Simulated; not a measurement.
Base system: GaCuSe$_{2}$ in the chalcopyrite structure (space group I-42d, No. 122).

```cif
data_Cu2Ga2Se4
_chemical_formula_sum 'Ga2 Cu2 Se4'
_space_group_name_H-M_alt 'P 1'
_space_group_IT_number 1
_cell_length_a 6.79524
_cell_length_b 6.79524
_cell_length_c 6.79524
_cell_angle_alpha 131.609
_cell_angle_beta 131.609
_cell_angle_gamma 70.847
loop_
_space_group_symop_operation_xyz
  'x, y, z'
loop_
_atom_site_label
_atom_site_type_symbol
_atom_site_fract_x
_atom_site_fract_y
_atom_site_fract_z
_atom_site_occupancy
Ga1 Ga 0.50000 0.50000 0.00000 1
Ga2 Ga 0.25000 0.75000 0.50000 1
Cu1 Cu 0.00000 0.00000 0.00000 1
Cu2 Cu 0.75000 0.25000 0.50000 1
Se1 Se 0.87500 0.88320 0.50820 1
Se2 Se 0.11680 0.62500 0.99180 1
Se3 Se 0.37500 0.36680 0.49180 1
Se4 Se 0.63320 0.12500 0.00820 1
```

All numbers come from PBEsol/PAW, scalar-relativistic without spin-orbit coupling.

Now apply this change: an isotropic linear strain of −1.50 %; the atoms relax in the strained cell.

Q: What happens to the electron mass and mean gap deformation potential ΔEg/Δln V?

A: The electron mass is 0.040 mₑ along c, 0.048 mₑ across (at Γ); the mean gap deformation potential ΔEg/Δln V amounts to -4.3 eV.

Masses are band curvatures over ±0.01 Å⁻¹ around the edge. Stability against distortions was not tested. All final runs are without spin polarisation.
